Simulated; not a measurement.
## A computed series for ZnS: response to strain

The parent structure is ZnS in the zinc blende structure (space group F-43m, No. 216; a = 5.389 Å). Axes: x, y, z lie along the cube axes.

Strains are applied to the cell along z with its lateral lengths held fixed, and any free atomic positions relax.

Computed with Kohn–Sham DFT with the r2SCAN functional, run with PAW and 500 eV plane waves, no spin-orbit coupling.

| variant | hole mass | shortest interatomic distance | electron mass |
|---|---|---|---|
| base | – | 2.334 Å | 0.19 mₑ (at Γ) |
| uniaxial strain ε_zz = −3.00 % | 0.22 mₑ along z, 0.64 mₑ across (at Γ) | 2.310 Å | 0.20 mₑ (at Γ) |
| uniaxial strain ε_zz = −2.50 % | 0.22 mₑ along z, 0.65 mₑ across (at Γ) | 2.314 Å | 0.20 mₑ (at Γ) |
| uniaxial strain ε_zz = −2.00 % | 0.22 mₑ along z, 0.65 mₑ across (at Γ) | 2.318 Å | 0.20 mₑ (at Γ) |
| uniaxial strain ε_zz = −1.50 % | 0.22 mₑ along z, 0.66 mₑ across (at Γ) | 2.322 Å | 0.20 mₑ (at Γ) |
| uniaxial strain ε_zz = −1.00 % | 0.22 mₑ along z, 0.67 mₑ across (at Γ) | 2.326 Å | 0.19 mₑ (at Γ) |
| uniaxial strain ε_zz = −0.50 % | 0.21 mₑ along z, 0.68 mₑ across (at Γ) | 2.330 Å | 0.19 mₑ (at Γ) |

The levels and masses belong to the bands next to the band gap. Masses are band curvatures over ±0.01 Å⁻¹ around the edge. Stability against distortions was not tested.
